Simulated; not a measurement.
Consider Ta in the bcc (W type) structure (space group Im-3m, No. 229; relaxed with 0.1 eV smearing).

```
Ta
1.0
   -1.66023     1.66023     1.66023
    1.66023    -1.66023     1.66023
    1.66023     1.66023    -1.66023
Ta
1
Direct
  0.00000   0.00000   0.00000
```

Cartesian axes are those of the cell as printed.

Computed with PBE, PAW, 420 eV (spin-orbit coupling left out).

The change: the cell is stretched by 2.00 % along z with no lateral relaxation; the atoms relax in the strained cell.

**Question.** Predict the stress tensor and what it implies for the stiffness.

**Answer.** Stress of the strained cell less that of the base (GPa, compression positive):
```
   -3.0     0.0     0.0
    0.0    -3.0     0.0
    0.0     0.0    -4.9
```

Then −Δσ_ii/ε with ε = 0.0200 gives secant stiffness values (nonlinear terms included at this strain): C33 ≈ 247 GPa, C13 ≈ 152 GPa and C23 ≈ 152 GPa.

As a check, the harmonic strain energy −½ V₀ Δσ:ε is 5.6 meV/atom; the computed energy rise is 5.8 meV/atom.

Stability against distortions was not tested. All final runs are without spin polarisation.
